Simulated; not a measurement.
We consider CrCl2 (Pnnm, No. 58), described by r²SCAN-D4 (PAW).

Numerical settings: plane-wave cutoff 560 eV, 10×6×6 k mesh (along the axes of the cell as run), Fermi–Dirac smearing 0.01 eV, spin-polarised with parallel moments, scalar-relativistic PAW data made under PBE.

Properties against volume:

Shape and atoms are relaxed at each volume. At the largest volume they relax to a different structure: the cell has lengthened almost only along its longest axis, the pressure returns towards zero, and the energy is about as low as that of the cell at 0 GPa. The last row therefore doesn't continue the smooth trend of the first four.

```tsv
V (Å³/atom)	P (GPa)	direct gap at Γ (eV)	smallest gap on the k mesh (eV)
21.671	1.10	1.029	0.727
22.123	0.49	1.127	0.827
22.574	0.00	1.225	0.926
23.026	-0.36	1.322	1.023
23.477	-0.07	1.511	1.193
```

The fundamental gap (0.92 eV at the equilibrium volume, with added k points) lies elsewhere than Γ–Γ.

Note: the magnetic order was assumed, not searched for or taken from measurement; without U or exact exchange, gaps and moments of open d shells tend to come out too small.

The program is an electronic-structure code.
